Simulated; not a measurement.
## A computed series for Ge2Sb2Te5: pressure series

The parent structure is Ge₂Sb₂Te₅ (space group P-3m1, No. 164; a = 4.2933 Å, c = 17.6342 Å).

Cell and atoms are relaxed at each pressure.

The values are results of an electronic-structure code, PBE, PAW, cutoff 420 eV, no SOC, not measurements.

| change | band gap | density | c/a ratio |
|---|---|---|---|
| base | 0.53 eV | 6.06 g/cm³ | 4.107 |
| pressure 0.9 GPa | (withheld) | (withheld) | (withheld) |
| pressure 2.1 GPa | 0.15 eV | 6.48 g/cm³ | 3.988 |
| pressure 4.5 GPa | zero | 6.78 g/cm³ | 3.971 |
| pressure 9 GPa | zero | 7.23 g/cm³ | 3.998 |
| pressure 15 GPa | zero | 7.74 g/cm³ | 4.094 |
| pressure 22.5 GPa | zero | 8.38 g/cm³ | 4.476 |
| pressure 30 GPa | zero | 8.85 g/cm³ | 4.590 |

Problem. Some entries are withheld; estimate them.

Solution. 
- pressure 0.9 GPa, band gap: 0.30 eV
- pressure 0.9 GPa, density: 6.29 g/cm³
- pressure 0.9 GPa, c/a ratio: 4.022

A case with no gap was solved on a k-mesh chosen for an insulator, which is coarse for it. Spin-orbit coupling, missing from the scalar runs, can matter with Sb and Te. Load acts through the strain it causes; cell and atoms are relaxed under it. Whether these cells are dynamically stable was not tested. No other phases were tried under pressure. The final runs are not spin-polarised. A zero or small gap of Ge2Sb2Te5 under pressure 0.9 GPa, Ge2Sb2Te5 under pressure 2.1 GPa, Ge2Sb2Te5 under pressure 4.5 GPa and Ge2Sb2Te5 under pressure 9 GPa can be the functional's error rather than a property of the material.
